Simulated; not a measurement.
Consider the energy change from cell B to cell A (1 N replaced by F). Reaction: cell B + 1/2 F2 (gas) → cell A + 1/2 N2 (gas). Negative: the products are lower in energy.

Cell A: a cell of composition Al48O71F, 3.85 g/cm³, strained in plane, with a, b and their angle held at those of Al2O3 (corundum, R-3c); spin state with PBE: no moments, k-point mesh 3×3×2.
```yaml
crystal:
  lattice:
    - [9.61749, 0.00000, 0.00867]
    - [-4.80874, 8.32899, 0.00000]
    - [0.01183, 0.00683, 13.17688]
  atoms:
    - { symbol: Al, position: [0.99959, 0.00018, 0.14736] }
    - { symbol: Al, position: [0.33328, 0.16711, 0.18506] }
    - { symbol: Al, position: [0.16673, 0.33392, 0.01889] }
    - { symbol: Al, position: [0.16626, 0.33312, 0.31120] }
    - { symbol: Al, position: [0.33341, 0.16577, 0.48093] }
    - { symbol: Al, position: [0.15499, 0.31958, 0.51211] }
    - { symbol: Al, position: [0.99807, 0.99804, 0.35115] }
    - { symbol: Al, position: [0.99938, 0.99989, 0.64848] }
    - { symbol: Al, position: [0.16783, 0.33360, 0.81461] }
    - { symbol: Al, position: [0.00038, 0.00105, 0.85250] }
    - { symbol: Al, position: [0.33326, 0.16570, 0.68573] }
    - { symbol: Al, position: [0.33339, 0.16716, 0.98160] }
    - { symbol: O, position: [0.34658, 0.00077, 0.24941] }
    - { symbol: O, position: [0.48657, 0.16721, 0.08334] }
    - { symbol: O, position: [0.99940, 0.34700, 0.24968] }
    - { symbol: O, position: [0.33333, 0.32015, 0.08333] }
    - { symbol: O, position: [0.15220, 0.15255, 0.24938] }
    - { symbol: O, position: [0.18009, 0.01397, 0.08332] }
    - { symbol: O, position: [0.17933, 0.16558, 0.58273] }
    - { symbol: O, position: [0.31717, 0.33124, 0.41659] }
    - { symbol: O, position: [0.33333, 0.01330, 0.58333] }
    - { symbol: O, position: [0.16693, 0.48562, 0.41764] }
    - { symbol: O, position: [0.48734, 0.31959, 0.58393] }
    - { symbol: O, position: [0.00904, 0.17742, 0.41498] }
    - { symbol: O, position: [0.01435, 0.33402, 0.91632] }
    - { symbol: O, position: [0.15327, 0.00054, 0.75023] }
    - { symbol: O, position: [0.16730, 0.18100, 0.91654] }
    - { symbol: O, position: [0.00068, 0.15347, 0.74986] }
    - { symbol: O, position: [0.31998, 0.48698, 0.91693] }
    - { symbol: O, position: [0.34950, 0.34741, 0.75008] }
    - { symbol: Al, position: [0.99975, 0.50038, 0.14768] }
    - { symbol: Al, position: [0.33314, 0.66725, 0.18513] }
    - { symbol: Al, position: [0.16695, 0.83399, 0.01941] }
    - { symbol: Al, position: [0.16592, 0.83418, 0.31371] }
    - { symbol: Al, position: [0.33139, 0.67451, 0.47515] }
    - { symbol: Al, position: [0.16531, 0.83409, 0.51877] }
    - { symbol: Al, position: [0.99903, 0.49967, 0.35182] }
    - { symbol: Al, position: [0.00111, 0.49878, 0.64731] }
    - { symbol: Al, position: [0.16606, 0.83498, 0.81634] }
    - { symbol: Al, position: [0.00090, 0.50076, 0.85245] }
    - { symbol: Al, position: [0.33528, 0.67645, 0.69152] }
    - { symbol: Al, position: [0.33353, 0.66745, 0.98154] }
    - { symbol: O, position: [0.34669, 0.50033, 0.24974] }
    - { symbol: O, position: [0.48650, 0.66726, 0.08329] }
    - { symbol: O, position: [0.99911, 0.84678, 0.25001] }
    - { symbol: O, position: [0.33333, 0.82025, 0.08333] }
    - { symbol: O, position: [0.15291, 0.65335, 0.25039] }
    - { symbol: O, position: [0.18017, 0.51409, 0.08337] }
    - { symbol: O, position: [0.18378, 0.66484, 0.58265] }
    - { symbol: O, position: [0.31914, 0.83753, 0.41514] }
    - { symbol: F, position: [0.33333, 0.49833, 0.58333] }
    - { symbol: O, position: [0.16508, 0.98644, 0.41663] }
    - { symbol: O, position: [0.48289, 0.81439, 0.58402] }
    - { symbol: O, position: [0.01374, 0.68024, 0.41713] }
    - { symbol: O, position: [0.01382, 0.83405, 0.91684] }
    - { symbol: O, position: [0.15665, 0.50082, 0.74834] }
    - { symbol: O, position: [0.16729, 0.68105, 0.91659] }
    - { symbol: O, position: [0.00303, 0.65397, 0.74990] }
    - { symbol: O, position: [0.32008, 0.98752, 0.91726] }
    - { symbol: O, position: [0.34753, 0.85173, 0.75153] }
    - { symbol: Al, position: [0.49972, 0.00038, 0.14726] }
    - { symbol: Al, position: [0.83277, 0.16657, 0.18502] }
    - { symbol: Al, position: [0.66708, 0.33392, 0.01931] }
    - { symbol: Al, position: [0.66628, 0.33400, 0.31417] }
    - { symbol: Al, position: [0.82830, 0.16373, 0.48083] }
    - { symbol: Al, position: [0.66728, 0.33384, 0.51818] }
    - { symbol: Al, position: [0.50061, 0.00226, 0.35032] }
    - { symbol: Al, position: [0.50136, 0.00211, 0.64789] }
    - { symbol: Al, position: [0.66859, 0.33330, 0.81551] }
    - { symbol: Al, position: [0.50074, 0.00159, 0.85296] }
    - { symbol: Al, position: [0.83394, 0.16637, 0.68555] }
    - { symbol: Al, position: [0.83396, 0.16737, 0.98119] }
    - { symbol: O, position: [0.84599, 0.99963, 0.24975] }
    - { symbol: O, position: [0.98627, 0.16695, 0.08314] }
    - { symbol: O, position: [0.49937, 0.34704, 0.25012] }
    - { symbol: O, position: [0.83338, 0.32011, 0.08332] }
    - { symbol: O, position: [0.65285, 0.15357, 0.24983] }
    - { symbol: O, position: [0.68019, 0.01411, 0.08317] }
    - { symbol: O, position: [0.68024, 0.16657, 0.58283] }
    - { symbol: O, position: [0.81893, 0.33273, 0.41647] }
    - { symbol: O, position: [0.83223, 0.01238, 0.58325] }
    - { symbol: O, position: [0.66599, 0.48612, 0.41680] }
    - { symbol: O, position: [0.98671, 0.31828, 0.58259] }
    - { symbol: O, position: [0.51340, 0.18061, 0.41644] }
    - { symbol: O, position: [0.51447, 0.33368, 0.91728] }
    - { symbol: O, position: [0.65293, 0.99983, 0.74954] }
    - { symbol: O, position: [0.66755, 0.18100, 0.91666] }
    - { symbol: O, position: [0.50158, 0.15469, 0.75003] }
    - { symbol: O, position: [0.82068, 0.48698, 0.91691] }
    - { symbol: O, position: [0.84878, 0.34741, 0.74976] }
    - { symbol: Al, position: [0.49994, 0.50052, 0.14778] }
    - { symbol: Al, position: [0.83270, 0.66674, 0.18547] }
    - { symbol: Al, position: [0.66692, 0.83396, 0.01899] }
    - { symbol: Al, position: [0.66576, 0.83319, 0.31422] }
    - { symbol: Al, position: [0.83272, 0.66576, 0.48111] }
    - { symbol: Al, position: [0.66556, 0.83101, 0.51935] }
    - { symbol: Al, position: [0.49884, 0.49910, 0.35206] }
    - { symbol: Al, position: [0.51168, 0.49793, 0.65456] }
    - { symbol: Al, position: [0.66763, 0.83398, 0.81484] }
    - { symbol: Al, position: [0.50040, 0.50019, 0.85547] }
    - { symbol: Al, position: [0.83837, 0.66877, 0.68584] }
    - { symbol: Al, position: [0.83389, 0.66713, 0.98165] }
    - { symbol: O, position: [0.84670, 0.50036, 0.25009] }
    - { symbol: O, position: [0.98647, 0.66725, 0.08349] }
    - { symbol: O, position: [0.49938, 0.84709, 0.25008] }
    - { symbol: O, position: [0.83329, 0.82007, 0.08335] }
    - { symbol: O, position: [0.65231, 0.65300, 0.25035] }
    - { symbol: O, position: [0.68039, 0.51401, 0.08353] }
    - { symbol: O, position: [0.67996, 0.66490, 0.58408] }
    - { symbol: O, position: [0.81788, 0.83196, 0.41691] }
    - { symbol: O, position: [0.83444, 0.51349, 0.58342] }
    - { symbol: O, position: [0.66364, 0.98427, 0.41676] }
    - { symbol: O, position: [0.98643, 0.81966, 0.58384] }
    - { symbol: O, position: [0.51002, 0.67751, 0.41833] }
    - { symbol: O, position: [0.51376, 0.83378, 0.91628] }
    - { symbol: O, position: [0.65762, 0.50171, 0.75169] }
    - { symbol: O, position: [0.66727, 0.68094, 0.91699] }
    - { symbol: O, position: [0.49974, 0.65202, 0.74903] }
    - { symbol: O, position: [0.81997, 0.98699, 0.91657] }
    - { symbol: O, position: [0.84774, 0.84714, 0.75019] }
```

Cell B: a cell of composition Al48NO71, 3.86 g/cm³, strained in plane, with a, b and their angle held at those of Al2O3 (corundum, R-3c); spin state with PBE: net moment 1.0 μB a cell, k-point mesh 3×3×2.
```xyz
120
Lattice="9.6175 0.0000 0.0127 -4.8087 8.3290 0.0000 0.0173 0.0100 13.1364" Properties=species:S:1:pos:R:3 pbc="T T T"
Al     0.0000     0.0042     1.9405
Al     2.4050     1.3895     2.4395
Al     0.0036     2.7797     0.2457
Al    -0.0088     2.7799     4.1174
Al     2.4160     1.3888     6.3282
Al     0.0091     2.7445     6.7826
Al     0.0015    -0.0032     4.6217
Al     0.0085     0.0032     8.5118
Al     0.0243     2.7889    10.6968
Al     0.0247     0.0125    11.1946
Al     2.4183     1.3901     9.0061
Al     2.4232     1.4000    12.8948
O      3.3365     0.0002     3.2858
O      3.8775     1.3897     1.1013
O     -1.6741     2.8870     3.2692
O      1.6691     2.6651     1.0989
O      0.7332     1.2758     3.2791
O      1.6693     0.1149     1.0966
O      0.9464     1.3693     7.6571
O      1.4773     2.7607     5.4585
O      3.1514     0.1177     7.6672
O     -0.7542     4.0451     5.4399
O      3.1699     2.6530     7.6772
O     -0.7383     1.4945     5.4642
O     -1.4512     2.7938    12.0304
O      1.4914     0.0059     9.8573
O      0.7552     1.5132    12.0451
O     -0.7146     1.2870     9.8488
O      0.7550     4.0637    12.0495
O      1.6995     2.8890     9.8758
Al    -2.4047     4.1649     1.9364
Al    -0.0012     5.5536     2.4397
Al    -2.4024     6.9442     0.2490
Al    -2.4055     6.9400     4.1308
Al    -0.0547     5.5424     6.3316
Al    -2.4120     6.9573     6.8133
Al    -2.4147     4.1648     4.6141
Al    -2.3787     4.1777     8.4991
Al    -2.3824     6.9514    10.7036
Al    -2.3909     4.1781    11.1909
Al     0.0565     5.6066     9.0027
Al     0.0200     5.5659    12.8946
O      0.9322     4.1660     3.2848
O      1.4734     5.5546     1.1046
O      5.5434     7.0557     3.2972
O     -0.7352     6.8293     1.0989
O     -1.6737     5.4419     3.2761
O     -0.7355     4.2793     1.0933
O     -1.4887     5.5808     7.6577
O     -0.9391     6.9439     5.4719
N      0.7641     4.2525     7.6672
O     -3.1402     8.2181     5.4734
O      0.7402     6.8677     7.6766
O     -3.1465     5.6682     5.4661
O     -3.8544     6.9522    12.0447
O     -0.8808     4.1799     9.8145
O     -1.6444     5.6741    12.0373
O     -3.1154     5.4478     9.8550
O     -1.6482     8.2276    12.0485
O     -0.7150     7.0732     9.8624
Al     4.8077     0.0017     1.9489
Al     7.2108     1.3872     2.4410
Al     4.8079     2.7801     0.2574
Al     4.8058     2.7729     4.1397
Al     7.2124     1.3849     6.3299
Al     4.8219     2.7823     6.8225
Al     4.8088    -0.0020     4.6307
Al     4.8185     0.0265     8.5210
Al     4.8310     2.7851    10.7126
Al     4.8302     0.0122    11.2035
Al     7.2333     1.3995     9.0136
Al     7.2329     1.4034    12.8966
O      3.3360     8.3307     3.2922
O      8.6852     1.3911     1.1007
O      3.1409     2.8906     3.2892
O      6.4767     2.6653     1.0990
O      5.5442     1.2731     3.2896
O      6.4777     0.1153     1.1050
O      5.7559     1.4004     7.6710
O      6.2802     2.7737     5.4783
O      7.9575     0.1157     7.6730
O      4.0717     4.0504     5.4856
O      7.9583     2.6653     7.6645
O      4.0781     1.4993     5.4770
O      3.3575     2.7909    12.0552
O      6.3022     0.0181     9.8682
O      5.5643     1.5151    12.0499
O      4.0907     1.2876     9.8609
O      5.5638     4.0643    12.0548
O      6.5044     2.9054     9.8636
Al     2.4025     4.1647     1.9521
Al     4.8059     5.5548     2.4504
Al     2.4071     6.9429     0.2615
Al     2.4061     6.9476     4.1434
Al     4.8091     5.5525     6.3335
Al     2.4003     6.9368     6.8352
Al     2.4016     4.1614     4.6375
Al     2.4476     4.1524     8.5517
Al     2.4295     6.9616    10.7202
Al     2.4259     4.1856    11.2169
Al     4.8322     5.5634     9.0171
Al     4.8310     5.5659    12.9061
O      5.7366     4.1637     3.2926
O      6.2817     5.5547     1.1056
O      0.7373     7.0492     3.2970
O      4.0738     6.8306     1.1116
O      3.1350     5.4417     3.3039
O      4.0730     4.2809     1.1099
O      3.3504     5.5576     7.6825
O      3.8694     6.9367     5.4834
O      5.5588     4.2835     7.6740
O      1.6687     8.2099     5.4793
O      5.5470     6.8324     7.6760
O      1.6495     5.6408     5.5198
O      0.9529     6.9584    12.0582
O      3.9038     4.1746     9.8701
O      3.1658     5.6813    12.0651
O      1.7029     5.4637     9.8944
O      3.1635     8.2308    12.0544
O      4.0956     7.0650     9.8687
```

Reference: an isolated N2 molecule (singlet) in a box of 11 × 11 × 13 Å.

Reference: an isolated F2 molecule (singlet) in a box of 11 × 11 × 13 Å.

All numbers come from an electronic-structure code, plane waves with PAW, the program's default PAW set, cutoff 420 eV, 500 eV for r2SCAN. The structures are at rest with PBE, within the held lattices; other levels are single points on them. Neutral cells; Fermi-Dirac smearing of at most 0.05 eV in the solids, energies taken to zero width. The lattices are those relaxed with PBE or held as stated, so at other levels the solids can be strained, which adds to the spread. Larger cells are relaxed from a start prepared with the learned potential CHGNet, on a coarser mesh till forces fall under 0.03 eV/Å, which some starts already meet. A dispersion term (D3(BJ), or D4 for r2SCAN) was computed beside these levels and is taken off wherever the name lacks it. Nuclei at rest; no vibrational terms. The structures are the rest points that the relaxations reached, not proven lowest. No search over spin orders was made beyond those shown. Values are for these cell sizes. Cell A has symmetry C2 and got no random move, so less symmetric positions, which may lie lower, weren't tried. Cell B has symmetry C2 and got no random move, so less symmetric positions, which may lie lower, weren't tried.

**Question.** Estimate the value that PBE returns for this input.

**Answer.** -1.74 eV, for cell B + 1/2 F2 (gas) → cell A + 1/2 N2 (gas).

**Question.** List the value at the remaining levels and say how far they part.

**Answer.** 
```csv
Level,value (eV),less PBE
r2SCAN,-1.13,0.61
```

The levels span 0.61 eV, from PBE (-1.74) to r2SCAN (-1.13).
